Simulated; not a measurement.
Step 3 of a relaxation of a melt-quenched model of amorphous Si45N60. It is a model cell: composition and starting density were chosen by hand, and all elements were melted together.

```xyz
105
Lattice="10.5156 0.0670 -0.1477 0.0670 10.5251 -0.1157 -0.1477 -0.1157 10.5484" Properties=species:S:1:pos:R:3 pbc="T T T"
Si     0.1767     3.1820     2.9193
Si    10.2690     5.8317     9.1906
Si     6.9346     8.5598     2.9095
Si    10.2820     9.5967     6.5955
Si     2.2111     1.4519     0.7635
Si     3.5698     3.7555     9.9438
Si     5.7206     8.8191     6.1962
Si     9.0508     3.2491     8.5821
Si     8.1047     8.3036     8.4006
Si     0.4696     9.6616     9.5450
Si     3.6886     6.5084     0.2428
Si     0.1609     0.3365     1.9821
Si     6.2633     0.5883     4.0994
Si     8.0928     1.6861     2.0486
Si     0.6385     6.5430     6.6169
Si     4.0929     0.1560     2.9422
Si     9.0196    10.4385     4.2091
Si     8.1258     4.4543     2.6454
Si     8.2899     1.4144     7.1361
Si     6.8171     3.6793    -0.0498
Si     5.7744     3.3460     7.6513
Si     0.0937     3.1919     6.1915
Si     1.4521     3.2592     8.7878
Si     4.6891     3.2032     4.5069
Si     5.1005     1.1751     6.6869
Si     2.6173     5.9800     8.0919
Si     9.1707     5.3464     4.6900
Si     7.3871     5.6955     8.4171
Si     3.3906     7.8178     5.9142
Si     1.6169    10.0039     4.5602
Si     2.0906     2.1190     3.8722
Si     8.3706     7.9436     5.5524
Si     6.8517     4.9880     5.4222
Si     6.6428     6.6172     1.4030
Si     7.9777     0.7570    10.1180
Si     5.1457     7.6164     9.4777
Si     4.9949     6.3805     3.9537
Si     3.6092     9.3340     0.7140
Si     2.5811     7.7619     3.1332
Si     0.1758     5.9052     2.1849
Si     0.9473     7.6491     0.8141
Si     8.6849     9.1210     0.5172
Si     3.6559     9.7756     8.4172
Si     2.8422     4.7338     2.5331
Si     1.9786     0.7733     7.4394
N      9.2965     5.7001     2.9697
N      3.4605     4.8830     0.8421
N      4.5009     9.2305     9.8108
N      8.8883     6.5555     8.4309
N      0.5461     2.6345     4.5787
N      1.2262     2.3461     7.3390
N      2.4452     6.4969     6.4361
N      7.1955     2.0453     0.5602
N      6.2922     6.9609     3.0352
N      3.5021     9.0178     2.4040
N      7.7765     4.1770     9.3186
N      7.7000     9.6096     9.6831
N      9.0624     2.9579     6.8256
N      5.8805     9.9269     2.8427
N      7.7899     8.0175     1.4293
N      5.2578     7.1140     0.5689
N      6.5491     4.8062     7.1221
N      0.1715     6.1514     0.4673
N      4.7537     2.8192     6.2183
N      2.3441     2.4851    10.0980
N      7.9600     6.3293     5.3981
N      0.9628     6.4679     8.3466
N      1.1226     4.5487     2.5088
N      0.9397     0.3420     0.4294
N      2.7805     0.5995     4.1732
N      5.3854     4.8095     4.5214
N     10.1154     7.9678     5.8941
N      3.7257     0.7627     7.6616
N      2.7341     4.3399     8.5368
N      1.2094     1.8803     2.2634
N      3.5840     0.5817     1.2680
N      1.2034    10.3262     6.1808
N      4.2317     8.7048     7.1811
N     -0.0484     4.0097     9.1537
N      9.8309     9.3290     8.1950
N      5.2289     3.5227     9.4530
N      6.5751     1.7287     7.5130
N      8.8541     1.5335     8.8756
N      7.3656     8.6006     6.8048
N      2.3369     8.4618     4.6871
N      4.9669     7.5514     5.2081
N      9.1175     3.0954     2.1147
N      7.0017     4.8473     1.3358
N      6.6568     7.2039     8.8794
N      5.7642    10.4622     5.5303
N      3.4344     6.2440     3.1914
N     10.3297     8.8250     0.0980
N      0.1177    10.2364     3.5177
N      2.5475     7.8931     0.3047
N      1.9494    10.0604     8.6557
N      9.0187     0.2181     6.0459
N      0.0082     5.0149     5.9079
N      8.9612     0.3633     1.2505
N      3.1915     3.4280     3.6283
N      3.8796     6.5080     9.0726
N      7.8857     1.1058     3.6700
N      8.1303     8.9247     4.1252
N      7.9478     4.0872     4.3694
N      1.0053     7.3873     2.5165
N      5.1674     1.7786     3.6171
```

Calculation: PBE, scalar-relativistic without spin-orbit coupling (plane waves to 420 eV, PAW). Sampling: the zone centre alone; Fermi-Dirac width 0.02 eV; no spin polarisation.

Predict the force on each atom.


```json
[
 {"atom": "Si1", "Fx": "-0.06", "Fy": "0.00", "Fz": "-0.11"},
 {"atom": "Si2", "Fx": "0.06", "Fy": "-0.03", "Fz": "0.05"},
 {"atom": "Si3", "Fx": "0.05", "Fy": "0.01", "Fz": "0.02"},
 {"atom": "Si4", "Fx": "-0.08", "Fy": "0.04", "Fz": "-0.08"},
 {"atom": "Si5", "Fx": "0.14", "Fy": "0.00", "Fz": "-0.14"},
 {"atom": "Si6", "Fx": "0.09", "Fy": "0.05", "Fz": "-0.07"},
 {"atom": "Si7", "Fx": "0.01", "Fy": "0.05", "Fz": "0.00"},
 {"atom": "Si8", "Fx": "-0.01", "Fy": "0.01", "Fz": "0.02"},
 {"atom": "Si9", "Fx": "-0.21", "Fy": "-0.05", "Fz": "0.00"},
 {"atom": "Si10", "Fx": "-0.06", "Fy": "-0.05", "Fz": "-0.10"},
 {"atom": "Si11", "Fx": "0.06", "Fy": "-0.02", "Fz": "0.08"},
 {"atom": "Si12", "Fx": "0.09", "Fy": "0.10", "Fz": "-0.04"},
 {"atom": "Si13", "Fx": "0.09", "Fy": "0.07", "Fz": "-0.02"},
 {"atom": "Si14", "Fx": "0.05", "Fy": "-0.03", "Fz": "-0.09"},
 {"atom": "Si15", "Fx": "-0.02", "Fy": "-0.10", "Fz": "0.00"},
 {"atom": "Si16", "Fx": "0.22", "Fy": "-0.12", "Fz": "-0.15"},
 {"atom": "Si17", "Fx": "0.08", "Fy": "-0.01", "Fz": "-0.05"},
 {"atom": "Si18", "Fx": "-0.01", "Fy": "-0.06", "Fz": "-0.01"},
 {"atom": "Si19", "Fx": "0.01", "Fy": "0.06", "Fz": "-0.03"},
 {"atom": "Si20", "Fx": "-0.05", "Fy": "0.03", "Fz": "0.06"},
 {"atom": "Si21", "Fx": "-0.03", "Fy": "0.06", "Fz": "0.06"},
 {"atom": "Si22", "Fx": "0.04", "Fy": "-0.04", "Fz": "-0.06"},
 {"atom": "Si23", "Fx": "-0.05", "Fy": "-0.04", "Fz": "0.03"},
 {"atom": "Si24", "Fx": "0.03", "Fy": "-0.01", "Fz": "0.00"},
 {"atom": "Si25", "Fx": "0.06", "Fy": "-0.03", "Fz": "-0.04"},
 {"atom": "Si26", "Fx": "0.03", "Fy": "0.05", "Fz": "0.03"},
 {"atom": "Si27", "Fx": "0.00", "Fy": "-0.01", "Fz": "-0.06"},
 {"atom": "Si28", "Fx": "-0.03", "Fy": "-0.01", "Fz": "0.05"},
 {"atom": "Si29", "Fx": "-0.16", "Fy": "-0.09", "Fz": "-0.04"},
 {"atom": "Si30", "Fx": "-0.01", "Fy": "0.02", "Fz": "0.01"},
 {"atom": "Si31", "Fx": "0.01", "Fy": "-0.02", "Fz": "-0.01"},
 {"atom": "Si32", "Fx": "0.13", "Fy": "0.00", "Fz": "-0.08"},
 {"atom": "Si33", "Fx": "0.07", "Fy": "-0.01", "Fz": "-0.03"},
 {"atom": "Si34", "Fx": "-0.09", "Fy": "-0.14", "Fz": "-0.05"},
 {"atom": "Si35", "Fx": "-0.13", "Fy": "0.01", "Fz": "-0.08"},
 {"atom": "Si36", "Fx": "0.00", "Fy": "0.02", "Fz": "-0.14"},
 {"atom": "Si37", "Fx": "-0.01", "Fy": "0.04", "Fz": "0.02"},
 {"atom": "Si38", "Fx": "0.01", "Fy": "-0.03", "Fz": "0.01"},
 {"atom": "Si39", "Fx": "0.00", "Fy": "-0.02", "Fz": "0.08"},
 {"atom": "Si40", "Fx": "0.01", "Fy": "0.15", "Fz": "-0.07"},
 {"atom": "Si41", "Fx": "-0.01", "Fy": "0.06", "Fz": "0.01"},
 {"atom": "Si42", "Fx": "0.03", "Fy": "0.07", "Fz": "-0.01"},
 {"atom": "Si43", "Fx": "-0.07", "Fy": "0.04", "Fz": "0.05"},
 {"atom": "Si44", "Fx": "0.03", "Fy": "0.00", "Fz": "0.04"},
 {"atom": "Si45", "Fx": "-0.01", "Fy": "0.00", "Fz": "0.02"},
 {"atom": "N46", "Fx": "0.06", "Fy": "-0.03", "Fz": "0.07"},
 {"atom": "N47", "Fx": "0.00", "Fy": "0.00", "Fz": "-0.02"},
 {"atom": "N48", "Fx": "-0.09", "Fy": "-0.04", "Fz": "-0.06"},
 {"atom": "N49", "Fx": "-0.02", "Fy": "0.06", "Fz": "-0.05"},
 {"atom": "N50", "Fx": "0.04", "Fy": "0.03", "Fz": "0.11"},
 {"atom": "N51", "Fx": "0.00", "Fy": "-0.03", "Fz": "0.02"},
 {"atom": "N52", "Fx": "-0.01", "Fy": "0.14", "Fz": "0.00"},
 {"atom": "N53", "Fx": "0.02", "Fy": "-0.03", "Fz": "-0.07"},
 {"atom": "N54", "Fx": "0.08", "Fy": "-0.03", "Fz": "0.04"},
 {"atom": "N55", "Fx": "-0.04", "Fy": "0.05", "Fz": "0.02"},
 {"atom": "N56", "Fx": "0.04", "Fy": "0.00", "Fz": "-0.06"},
 {"atom": "N57", "Fx": "0.06", "Fy": "-0.02", "Fz": "-0.05"},
 {"atom": "N58", "Fx": "-0.03", "Fy": "0.04", "Fz": "-0.02"},
 {"atom": "N59", "Fx": "-0.18", "Fy": "0.00", "Fz": "-0.07"},
 {"atom": "N60", "Fx": "-0.08", "Fy": "0.10", "Fz": "0.07"},
 {"atom": "N61", "Fx": "0.01", "Fy": "0.06", "Fz": "0.09"},
 {"atom": "N62", "Fx": "0.00", "Fy": "0.01", "Fz": "-0.04"},
 {"atom": "N63", "Fx": "-0.12", "Fy": "-0.05", "Fz": "0.00"},
 {"atom": "N64", "Fx": "-0.02", "Fy": "0.03", "Fz": "0.07"},
 {"atom": "N65", "Fx": "-0.05", "Fy": "-0.03", "Fz": "0.00"},
 {"atom": "N66", "Fx": "-0.07", "Fy": "0.05", "Fz": "0.08"},
 {"atom": "N67", "Fx": "0.02", "Fy": "-0.02", "Fz": "0.05"},
 {"atom": "N68", "Fx": "0.04", "Fy": "-0.05", "Fz": "-0.02"},
 {"atom": "N69", "Fx": "-0.01", "Fy": "-0.04", "Fz": "0.02"},
 {"atom": "N70", "Fx": "-0.07", "Fy": "0.13", "Fz": "0.10"},
 {"atom": "N71", "Fx": "-0.01", "Fy": "-0.11", "Fz": "-0.05"},
 {"atom": "N72", "Fx": "0.03", "Fy": "-0.02", "Fz": "-0.03"},
 {"atom": "N73", "Fx": "-0.01", "Fy": "0.00", "Fz": "-0.05"},
 {"atom": "N74", "Fx": "-0.04", "Fy": "-0.08", "Fz": "0.05"},
 {"atom": "N75", "Fx": "-0.16", "Fy": "-0.08", "Fz": "0.05"},
 {"atom": "N76", "Fx": "-0.03", "Fy": "0.03", "Fz": "0.06"},
 {"atom": "N77", "Fx": "0.00", "Fy": "-0.11", "Fz": "-0.01"},
 {"atom": "N78", "Fx": "0.24", "Fy": "-0.02", "Fz": "0.04"},
 {"atom": "N79", "Fx": "-0.03", "Fy": "0.06", "Fz": "-0.08"},
 {"atom": "N80", "Fx": "0.28", "Fy": "0.10", "Fz": "0.05"},
 {"atom": "N81", "Fx": "-0.02", "Fy": "-0.01", "Fz": "0.07"},
 {"atom": "N82", "Fx": "-0.02", "Fy": "-0.08", "Fz": "0.01"},
 {"atom": "N83", "Fx": "0.04", "Fy": "-0.02", "Fz": "0.03"},
 {"atom": "N84", "Fx": "0.03", "Fy": "0.02", "Fz": "0.11"},
 {"atom": "N85", "Fx": "0.04", "Fy": "-0.05", "Fz": "-0.07"},
 {"atom": "N86", "Fx": "-0.01", "Fy": "-0.01", "Fz": "0.01"},
 {"atom": "N87", "Fx": "0.01", "Fy": "0.03", "Fz": "0.05"},
 {"atom": "N88", "Fx": "0.03", "Fy": "0.02", "Fz": "-0.02"},
 {"atom": "N89", "Fx": "-0.03", "Fy": "-0.04", "Fz": "0.11"},
 {"atom": "N90", "Fx": "-0.10", "Fy": "-0.06", "Fz": "0.02"},
 {"atom": "N91", "Fx": "-0.03", "Fy": "0.03", "Fz": "-0.03"},
 {"atom": "N92", "Fx": "-0.10", "Fy": "-0.05", "Fz": "0.09"},
 {"atom": "N93", "Fx": "-0.05", "Fy": "-0.03", "Fz": "0.09"},
 {"atom": "N94", "Fx": "0.04", "Fy": "0.02", "Fz": "-0.04"},
 {"atom": "N95", "Fx": "0.08", "Fy": "0.19", "Fz": "0.02"},
 {"atom": "N96", "Fx": "0.02", "Fy": "-0.06", "Fz": "0.08"},
 {"atom": "N97", "Fx": "0.00", "Fy": "0.08", "Fz": "0.00"},
 {"atom": "N98", "Fx": "-0.04", "Fy": "-0.06", "Fz": "0.14"},
 {"atom": "N99", "Fx": "-0.03", "Fy": "-0.02", "Fz": "-0.03"},
 {"atom": "N100", "Fx": "-0.03", "Fy": "-0.02", "Fz": "-0.06"},
 {"atom": "N101", "Fx": "-0.02", "Fy": "-0.03", "Fz": "0.00"},
 {"atom": "N102", "Fx": "-0.05", "Fy": "0.02", "Fz": "-0.01"},
 {"atom": "N103", "Fx": "0.01", "Fy": "0.04", "Fz": "0.02"},
 {"atom": "N104", "Fx": "0.02", "Fy": "-0.06", "Fz": "-0.05"},
 {"atom": "N105", "Fx": "0.06", "Fy": "0.02", "Fz": "0.09"}
]
```
(forces in eV/Å)
